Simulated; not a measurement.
Rock-salt VN (cubic form, which distorts at low temperature) was calculated with r²SCAN (plane waves, PAW).

Settings: plane-wave cutoff 600 eV, 26×26×26 k mesh, Fermi–Dirac smearing 0.048 eV (set by the program), no spin polarisation, scalar-relativistic PAW data made under PBE.

Computed at the level's own relaxed cell.

Elastic tensor (GPa, Voigt notation, ions relaxed):

```
  663.4   172.3   172.3     0.0     0.0     0.0
  172.3   663.4   172.3     0.0     0.0     0.0
  172.3   172.3   663.4     0.0     0.0     0.0
    0.0     0.0     0.0   147.6     0.0     0.0
    0.0     0.0     0.0     0.0   147.6     0.0
    0.0     0.0     0.0     0.0     0.0   147.6
```

Worked from these constants: the tetragonal shear constant is C′ = (C11 − C12)/2 = 245.5 GPa against C44 = 147.6 GPa, so the C44 shear is the softer. The Zener ratio C44/C′ is 0.60 (1 for an isotropic solid), and the Cauchy pressure C12 − C44 is 24.7 GPa. With C11 + 2C12 = 1008.0 GPa all three Born conditions hold; they don't test modes at the zone boundary.

Measured, for comparison: elastic constant C11 533 GPa, elastic constant C12 135 GPa, elastic constant C44 133 GPa (temperature not stated, not corrected to a static lattice, single-crystal film on MgO(001), surface acoustic waves; as tabulated in Holec et al. (2012), arXiv:1111.2737). Computed (rounded) less measured: elastic constant C11 +24 %, elastic constant C12 +27 %, elastic constant C44 +11 %.

Note: symmetry holds this phase in the static calculation, where it need not be a minimum.

Computed values are for the static lattice.
